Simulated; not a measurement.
# Band offsets of alloy layers against GaAs (wurtzite type)

Offsets in eV, alloy less pure layer; each alloy is one fixed pattern in a 16-atom cell, repeated, and so ordered; HSE06 edges stand on the PBE line-up. Materials are held in the type named, stable or not.

Methods: PBE (plane waves to 420 eV, PAW); HSE06 (plane waves to 420 eV, PAW). Geometries and values that name no level are of the first. Scalar-relativistic, without spin–orbit coupling; PBE gaps are too small against experiment. HSE06 ran on meshes of its own (6×6×3, 3×3×3); its edges and gaps are taken over the mesh and over extra points off it, mostly where PBE has its edges.

```csv
alloy,plane,in-plane lattice,ΔEv PBE,ΔEc PBE,ΔEv HSE06,ΔEc HSE06,slope in the alloy (MV/cm × e)
Al0.125Ga0.875As,0001,GaAs,-0.06,–,-0.06,+0.09,–
Al0.5Ga0.5As,0001,GaAs,___,–,___,___,–
Al0.625Ga0.375As,0001,GaAs,-0.27,–,-0.29,+0.44,–
Al0.75Ga0.25As,0001,GaAs,-0.32,–,-0.35,+0.55,–
Al0.875Ga0.125As,0001,GaAs,-0.38,–,-0.41,+0.56,–
```

Fill in the missing entries.


- Al0.5Ga0.5As, ΔEv PBE: -0.20
- Al0.5Ga0.5As, ΔEv HSE06: -0.22
- Al0.5Ga0.5As, ΔEc HSE06: +0.47
